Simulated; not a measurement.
An input (r2SCAN, no SOC):

Input:
```yaml
crystal:
  lattice:
    - [0, 3.1948569568, 3.1948569568]
    - [3.1948569568, 0, 3.1948569568]
    - [3.1948569568, 3.1948569568, 0]
  atoms:
    - { symbol: Sb, position: [0, 0, 0] }
    - { symbol: In, position: [0.5, 0.5, 0.5] }
basis: { ecutwfc: 500, ecutrho_ratio: 4, xc_grid: 4, fft_grid_basis: typed }
kpoints: { mp_grid: { grid: [13, 13, 13] } }
hamiltonian:
  xc: r2scan
  dispersion: none
  pseudopotentials: { kind: paw }
scf: { occupations: { method: fermi_dirac, width: 0.05 }, convergence: { dr2_threshold: 0.0000000002 } }
relax: { f_tol: 0.005, max_steps: 50 }
output: { forces: true, stress: true }
checkpoint: { write: state.ck, write_every: 1000 }
```

Which set-up lines will the program print for symmetry, k-points, plane waves at Γ and bands?

Space group Fm-3m (ITA 225) with 48 operations, k-points 84 of 2197, 1639 plane waves at Γ, 18 bands.

And the final pressure?

-5.55 GPa (compression positive).

Each relaxation kept the symmetry of its starting cell; stability was not tested. The cell is InSb in the rock-salt structure, stretched by about 5% in each direction from its relaxed size and held there, hence the negative pressure. At ambient conditions real InSb has the zincblende structure instead.
